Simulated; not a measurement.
Take HgSe in the zinc blende structure (space group F-43m, No. 216; a = 6.1835 Å) as the base.

Computed with r2SCAN (PAW; 500 eV plane waves; spin-orbit coupling left out).

Base values:

| Quantity | Result |
|---|---|
| Band gap | zero |
| Shortest interatomic distance | 2.678 Å |
| Gap character | absent |

Perturbation: full substitution Hg → Be, then cell and atoms are relaxed.

Problem. What happens to the band gap, electron mass, hole mass, shortest interatomic distance and gap character?

Solution. The band gap becomes 3.12 eV (base: zero); the electron mass is 0.84 mₑ along k, 0.27 mₑ across (at X); the hole mass (degenerate bands, along [100]) comes out as 0.25, 0.48, 0.48 mₑ (at Γ); the shortest interatomic distance falls by 0.4423 Å, from 2.678 Å to 2.235 Å; the gap character changes from absent to indirect, Γ → X.

With Hg present, leaving out spin-orbit coupling can change the band edges. Masses are band curvatures over ±0.01 Å⁻¹ around the edge. Along k means along the line from Γ to the band edge. Whether these cells are dynamically stable was not tested. The final runs are not spin-polarised. A zero or small gap of HgSe can be the functional's error rather than a property of the material.
